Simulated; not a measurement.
A periodic model of amorphous B₁₂Te₄₀: The frame is taken from the quench, at a set temperature of 300 K (mean kinetic temperature of the stretch 326 K), run with the CHGNet potential and a short-range wall. The volume is set by the preparation, not predicted. It is a model cell: composition and starting density were chosen by hand, and all elements were melted together. Levels lie close to the Fermi energy in this frame, and no moments were tried. The stretch lasted under a few ps.

```xyz
52
Lattice="11.4052 0.0000 0.0000 0.0000 11.4052 0.0000 0.0000 0.0000 11.4052" Properties=species:S:1:pos:R:3 pbc="T T T"
B      5.8529     1.3233     7.3539
B      7.5367     1.2941     8.2776
B      8.7665    10.3468     1.7963
B      7.7585     5.2728     0.5166
B     10.4381    10.3745     1.1060
B      7.3750     1.0497     6.4881
B      0.8932     7.5105     8.1860
B      6.1508     2.2341     5.8040
B      8.5090     6.2247     3.9401
B      2.8448     5.3369     1.4393
B      3.2990     0.8066     5.4589
B      1.8415     1.6292     5.8213
Te     4.2828     3.6853     0.9412
Te     8.5553     3.2366     0.5570
Te     5.8690    10.1996    10.3966
Te     1.1917     7.9357     5.9222
Te     3.8229     7.2249     1.0787
Te     9.3524     6.8053    11.2627
Te     7.3516     0.4739     2.1012
Te     8.3886     2.6604     5.3500
Te     4.7309     1.9419     4.1712
Te     4.4054     7.2340     6.8391
Te    11.0053     0.3513    10.9666
Te     6.5677     7.8991     8.7820
Te     6.9726     5.2229     2.5868
Te     4.6940    10.8829     1.3311
Te     5.7555     4.3323     6.2254
Te     4.1351    11.3658     7.3114
Te     8.5013    10.8981     9.0983
Te     2.4118     8.1611     9.6675
Te     5.7711     2.1685     9.3892
Te    11.3965     1.0415     6.6115
Te    11.0383     9.3328     7.6742
Te     0.7659     5.0694     0.8747
Te     3.1947     5.6162     3.5954
Te     6.2104     5.4722    10.3591
Te     8.1811     7.0730     5.8478
Te     2.7178     4.3950     8.1755
Te    10.5706    10.5878     3.2499
Te    11.2214     2.2951     3.1462
Te     0.7459     3.2469     9.7974
Te     7.3441    10.4822     5.5904
Te     2.6098    10.3613     4.4580
Te    10.5095     5.9526     3.6131
Te     0.4708     8.7238     1.2922
Te     7.6404     8.5569     1.6494
Te     2.0575     1.6781     1.6024
Te     1.4483     3.6869     5.5206
Te     8.5454     3.0817     8.6138
Te     5.0236     8.9451     4.6388
Te    10.6930     6.1298     8.5724
Te     2.2392     0.9294    10.0458
```

Method: PBE, scalar-relativistic without spin-orbit coupling, PAW (unnamed code default set, large-core Te) (plane waves to 420 eV). Sampling: one k-point at (1/4, 1/4, 1/4); Fermi-Dirac width 0.05 eV; no spin polarisation. One k-point is coarse where levels lie close to the Fermi energy, as here: forces can move by some tenths of an eV/Å on a denser mesh.

What static pressure (without the ions' kinetic part) does the frame have on this sampling and cutoff?

3.29 GPa

Which atoms bear the largest forces, and how large is the r.m.s. force component?

B2 (2.54 eV/Å along [-0.34, -0.78, -0.52]), Te49 (2.40 eV/Å along [0.44, 0.87, 0.22]), B3 (2.33 eV/Å along [0.86, -0.19, -0.48]), B12 (1.94 eV/Å along [0.75, -0.65, -0.11]), Te52 (1.83 eV/Å along [0.91, -0.38, -0.18]), Te39 (1.75 eV/Å along [0.15, 0.11, 0.98]), Te48 (1.69 eV/Å along [-0.32, 0.95, -0.04]), B9 (1.68 eV/Å along [-0.84, -0.19, -0.52]). The r.m.s. component is 0.72 eV/Å.
